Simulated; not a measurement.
Step 2 of the relaxation of Al on the Si site + 1 H in 4H silicon carbide, charge 0: positions (Å) and forces (eV/Å). Method: PBE, PAW (plane waves to 420 eV). 2×2×2 shifted k-points, no spin polarisation. The relaxation began from host sites, with small random moves. Other starts of this defect can end lower.

```
97
Lattice="9.2823 0.0000 0.0000 0.0000 10.7182 0.0000 0.0000 0.0000 10.1293" Properties=species:S:1:pos:R:3:forces:R:3 pbc="T T T"
Si    -0.0103    -0.0240     5.0690    0.3530    1.2651   -0.3319
Si     0.0294    -0.0443    10.0803   -0.7732   -0.2059   -0.4188
Al     0.0078     2.2429     2.7286    0.0219    0.8541   -0.8479
Si     0.0000     3.5783     7.5842    0.0984   -0.1564    0.4204
Si     1.5426     0.8860     7.5921    0.1014    0.1432    0.1591
Si     1.5655     2.6734     5.0926   -0.4008    0.4048    0.0778
Si     1.5421     2.6881    10.1181    0.4034   -0.1795    0.8871
Si     1.5780     4.5166     2.5627    0.4469   -0.5181   -1.0445
C     -0.0099    -0.2894     1.7950    0.2167    1.1876    0.4507
C     -0.0046    -0.0089     6.9545    0.0514   -0.0790    0.2937
C      0.0062     1.8284     4.4988   -0.4409   -1.0696    2.5101
C      0.0156     3.5527     9.5095   -0.4098    0.5180   -0.3916
C      1.5450     0.8793     9.5242    0.0102    0.3577   -0.5688
C      1.6261     2.7097     1.9058    0.1283    1.1849   -1.1487
C      1.5603     2.6875     6.9830   -0.0424   -0.0727   -0.0137
C      1.5725     4.4772     4.4235   -0.6329   -0.1062    0.7339
Si    -0.0280     5.3528     5.0531    0.8336    0.1766    0.1984
Si     0.0162     5.3569    10.1188   -0.0585   -0.2082    0.1971
Si    -0.0017     7.1219     2.5251    0.0256    0.2660    0.0132
Si     0.0029     8.9122     7.5716   -0.0954    0.0407    0.0823
Si     1.5493     6.2511     7.5793    0.0399    0.0391    0.0683
Si     1.5463     8.0266     5.0433   -0.0621    0.1537    0.1495
Si     1.5551     8.0158    10.1145   -0.0104    0.1118    0.0015
Si     1.5587     9.7672     2.5493    0.6742   -0.4027   -0.5358
C      0.0166     5.3627     1.9059   -0.4558   -0.3328   -0.2128
C      0.0035     5.3588     6.9601   -0.1641    0.0419   -0.1589
C     -0.0064     7.1374     4.4259    0.0367    0.0428    0.0407
C      0.0047     8.8907     9.4639    0.0149    0.1178    0.0643
C      1.5586     6.2455     9.4823    0.0035   -0.1232    0.0376
C      1.5600     7.9827     1.8804    0.0831    0.4246    0.2630
C      1.5529     8.0414     6.9421   -0.0159   -0.1566   -0.0145
C      1.5306     9.8233     4.4220    0.3534   -0.0499    0.3708
Si     3.0957     0.0166     5.0656   -0.2111   -0.1579   -0.1406
Si     3.0811     0.0097    10.1276    0.4569   -0.2678    0.3374
Si     3.0600     1.7970     2.5417    0.8844    0.1391    0.0423
Si     3.1036     3.5821     7.5990   -0.0234   -0.0992    0.1745
Si     4.6409     0.8923     7.6021   -0.0025    0.0613    0.1137
Si     4.6547     2.6901     5.0664   -0.5493   -0.0274    0.1424
Si     4.6385     2.6783    10.1397    0.1198   -0.0139   -0.0147
Si     4.6440     4.4594     2.5350    0.0449   -0.0869   -0.1330
C      3.0956     0.0280     1.9155   -0.4535   -0.5990   -0.2801
C      3.0990     0.0019     6.9625   -0.1651   -0.0405    0.0242
C      3.0721     1.8004     4.4381    0.7479   -0.2018    0.1939
C      3.1006     3.5710     9.5038    0.0151    0.0338   -0.2010
C      4.6453     0.8882     9.5127   -0.0607    0.0368   -0.1269
C      4.6534     2.6681     1.9040   -0.4722   -0.0079    0.1515
C      4.6389     2.6758     6.9708    0.0842    0.1197   -0.1285
C      4.6455     4.4762     4.4387   -0.0608   -0.0497   -0.0273
Si     3.0919     5.3632     5.0574    0.2322    0.1650    0.1109
Si     3.1052     5.3557    10.1244   -0.1234   -0.0421    0.0078
Si     3.1198     7.1456     2.5265   -0.1647   -0.0964   -0.0436
Si     3.0913     8.9315     7.5962    0.0620    0.0455   -0.1502
Si     4.6369     6.2567     7.5962   -0.0047    0.0436   -0.0618
Si     4.6350     8.0516     5.0633    0.0545   -0.0653   -0.0006
Si     4.6380     8.0463    10.1193    0.0261   -0.0276    0.1482
Si     4.6359     9.8483     2.5348    0.1066   -0.1302   -0.0113
C      3.1301     5.3738     1.8869   -0.2188    0.0304    0.2232
C      3.0955     5.3625     6.9534    0.0310   -0.0164    0.0007
C      3.0982     7.1550     4.4339    0.0357   -0.1264   -0.1339
C      3.0931     8.9346     9.4937   -0.0790    0.0528    0.1163
C      4.6339     6.2586     9.4943    0.1816    0.0209    0.0280
C      4.6366     8.0631     1.8946    0.1075    0.0494   -0.0457
C      4.6400     8.0422     6.9565   -0.0279   -0.0077    0.0935
C      4.6400     9.8337     4.4365   -0.0011    0.1078    0.0703
Si     6.1845    -0.0019     5.0837    0.2757    0.2071   -0.3587
Si     6.2066     0.0022    10.1194   -0.4132   -0.2829    0.4260
Si     6.1821     1.8017     2.5278    0.6639    0.0502    0.3527
Si     6.1808     3.5777     7.6089    0.0099   -0.0565    0.0307
Si     7.7374     0.8949     7.5979   -0.1011   -0.0796    0.2288
Si     7.6956     2.6893     5.1024    1.1174    0.1367    0.0063
Si     7.7285     2.7017    10.1368    0.2404   -0.3370    0.1395
Si     7.6771     4.4904     2.5136    0.6358    0.3908    0.3419
C      6.2150    -0.0119     1.9219   -0.6056    0.5502   -0.5685
C      6.1837    -0.0051     6.9704    0.1236    0.0545    0.0479
C      6.1974     1.8178     4.4766   -0.4101   -0.8367   -0.7827
C      6.1890     3.5742     9.5056   -0.2411    0.1252   -0.1221
C      7.7281     0.8848     9.5223    0.6584    0.2424   -0.2888
C      7.6975     2.7542     1.8836   -1.4049   -0.2513   -0.4713
C      7.7290     2.6809     6.9852   -0.1293    0.1503    0.0817
C      7.7351     4.4812     4.4564   -0.6510   -0.2291   -0.4861
Si     6.1737     5.3817     5.0706    0.2437   -0.1950    0.0267
Si     6.1841     5.3641    10.1220   -0.0438   -0.0796   -0.0126
Si     6.1678     7.1499     2.5358    0.0680   -0.0716   -0.2513
Si     6.1879     8.9274     7.5931    0.0353   -0.0308    0.0586
Si     7.7321     6.2511     7.5952    0.0757   -0.0403   -0.1047
Si     7.7402     8.0440     5.0524   -0.1207   -0.1973   -0.0005
Si     7.7352     8.0189    10.1214    0.0050    0.0349   -0.1248
Si     7.6919     9.7721     2.5036    0.2403   -0.6040    0.7987
C      6.1698     5.3757     1.8891   -0.2638    0.2357    0.0421
C      6.1825     5.3648     6.9699   -0.0125   -0.0437   -0.0899
C      6.1785     7.1545     4.4313    0.0635    0.1706    0.0670
C      6.1913     8.9234     9.5004    0.0641    0.0870   -0.0775
C      7.7394     6.2382     9.4926    0.0055    0.0265    0.0877
C      7.7243     8.0009     1.8838   -0.1576   -0.0765    0.1502
C      7.7300     8.0312     6.9431    0.0337    0.0341    0.1382
C      7.7631     9.8248     4.4375   -0.8777   -0.0266   -0.4231
H      0.0010     0.7429     2.1922   -0.0335   -1.5685   -0.6728
```

The cell's energy here lies 0.84 eV above the relaxed end, reached after 19 steps.
